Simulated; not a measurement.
An input for the program (LDA) and the part of its output that reports the quasi-harmonic study. Lengths are of the primitive cell. Dynamical quadrupoles are not included, which affects long acoustic waves in this non-centrosymmetric crystal.

Input:
```yaml
crystal:
  lattice:
    - [0.0, 2.2452393925, 2.2452393925]
    - [2.2452393925, 0.0, 2.2452393925]
    - [2.2452393925, 2.2452393925, 0.0]
  atoms:
    - { symbol: P, position: [0.25, 0.25, 0.25] }
    - { symbol: B, position: [0.0, 0.0, 0.0] }
kpoints:
  mp_grid: { grid: [12, 12, 12] }
hamiltonian:
  xc: lda
  pseudopotentials: { kind: paw }
scf:
  occupations: { method: fixed }
phonons:
  method: dfpt
  qmesh: [6, 6, 6]
  temperatures: { t_max: 1000, t_step: 25 }
  thermal_expansion: {}
checkpoint:
  write: run
```

```
--- Thermal expansion: 10 cells in 3 rounds, 0 GPa ---
  no lower state was reached at cell 4
  without vibrations: a 3.17515, b 3.17515, c 3.17515 Å, V 22.6348 Å³, B 175.75 GPa
  at 0 K: a 3.18417, b 3.18417, c 3.18417 Å, V 22.8284 Å³, B 172.26 GPa
  zero-point expansion: a +0.284, b +0.284, c +0.284, V +0.855 %
      T/K        a/Å        b/Å        c/Å       V/Å³ | expansion of a, b, c, V (1e-6/K)   | that of V in the mean from 25 °C | C_P, C_V (J/mol K of the cell) | B_T, B_S (GPa)
     0.00    3.18417    3.18417    3.18417    22.8284 |    0.00    0.00    0.00    0.00 |    3.14 |     0.000     0.000 |   172.26   172.26
   100.00    3.18420    3.18420    3.18420    22.8289 |    0.30    0.30    0.30    0.89 |    4.61 |     5.850     5.850 |   172.22   172.22
   200.00    3.18447    3.18447    3.18447    22.8347 |    1.52    1.52    1.52    4.57 |    6.71 |    18.862    18.852 |   171.86   171.95
   298.15    3.18517    3.18517    3.18517    22.8498 |    2.91    2.91    2.91    8.72 |       - |    29.082    29.028 |   171.13   171.45
   375.00    3.18598    3.18598    3.18598    22.8674 |    3.73    3.73    3.73   11.20 |   10.03 |    34.605    34.495 |   170.39   170.94
   475.00    3.18730    3.18730    3.18730    22.8957 |    4.48    4.48    4.48   13.45 |   11.38 |    39.371    39.170 |   169.32   170.19
   575.00    3.18882    3.18882    3.18882    22.9284 |    4.98    4.98    4.98   14.94 |   12.43 |    42.412    42.114 |   168.18   169.37
   675.00    3.19046    3.19046    3.19046    22.9639 |    5.33    5.33    5.33   15.98 |   13.26 |    44.438    44.040 |   167.01   168.52
   775.00    3.19220    3.19220    3.19220    23.0016 |    5.58    5.58    5.58   16.74 |   13.93 |    45.851    45.352 |   165.81   167.63
   875.00    3.19402    3.19402    3.19402    23.0408 |    5.78    5.78    5.78   17.33 |   14.49 |    46.880    46.280 |   164.60   166.73
   975.00    3.19589    3.19589    3.19589    23.0813 |    5.93    5.93    5.93   17.80 |   14.97 |    47.657    46.956 |   163.37   165.81
  1000.00    3.19637    3.19637    3.19637    23.0916 |    5.97    5.97    5.97   17.90 |   15.08 |    47.823    47.096 |   163.07   165.58
  the static fit leaves 0.000 meV an atom of the energies and, of the stresses, 0.000 GPa of each cell's largest along a strain (root mean squares over the cells), whose Pulay part it has at -0.020 GPa
  vibrations' free energy: its fit passes through its cells
  the electrons' free energy at temperature is not in it: every band gap is over 1.03 eV
  free energies summed between the sampled wave vectors
  estimated error of the fitted expansion in any direction: up to 0.033e-6/K, at 1000 K, with few degrees of freedom (an estimate, not a bound: it was exceeded on models of known expansion)
  by sums over the sampled wave vectors an expansion of the volume parts by up to 0.08e-6/K
  by a static energy of one degree less an expansion of the volume parts by up to 0.00e-6/K
  band gaps on the cells' k-points are 1.107 to 1.196 eV
```

Warnings of the run: phonon_interpolation_lacks_quadrupole_term, thermal_expansion_settings.

Cost: roughly 80 core-minutes.

No phase change or melting is allowed for: the numbers belong to this structure as given.

The program is a quantum-chemistry and plane-wave code.
